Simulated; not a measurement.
**A computed series for MgSe: response to strain**

Take MgSe in the rock salt structure (space group Fm-3m, No. 225; a = 5.3913 Å) as the base. Axes: x, y, z lie along the cube axes.

Strains are applied to the cell and any free atomic positions relax; under biaxial strain the out-of-plane vector relaxes too.

Level of theory: LDA (plane waves to 420 eV, PAW, no SOC).

```json
[
 {"biaxial strain, plane normal [111], relaxed out of plane (%)": "-2.5", "out-of-plane strain (%)": "1.50"},
 {"biaxial strain, plane normal [111], relaxed out of plane (%)": "-2.08", "out-of-plane strain (%)": "1.25"},
 {"biaxial strain, plane normal [111], relaxed out of plane (%)": "-1.67", "out-of-plane strain (%)": "1.00"},
 {"biaxial strain, plane normal [111], relaxed out of plane (%)": "-1.25", "out-of-plane strain (%)": "?"},
 {"biaxial strain, plane normal [111], relaxed out of plane (%)": "-0.83", "out-of-plane strain (%)": "0.50"},
 {"biaxial strain, plane normal [111], relaxed out of plane (%)": "-0.42", "out-of-plane strain (%)": "0.25"},
 {"biaxial strain, plane normal [111], relaxed out of plane (%)": "0", "out-of-plane strain (%)": "0.00"}
]
```

Problem. Fit ε⊥ = −νε + γε² (strains in %) to the rows shown and predict the withheld row.

Solution. Least squares on the printed values gives ν = 0.60 (the biaxial Poisson response) and γ = 0.000 (largest residual 0.00 %); this predicts 0.75 %, and the run gives 0.75 %, in agreement.

Stability against distortions was not tested.

The program is a code for electronic structure.
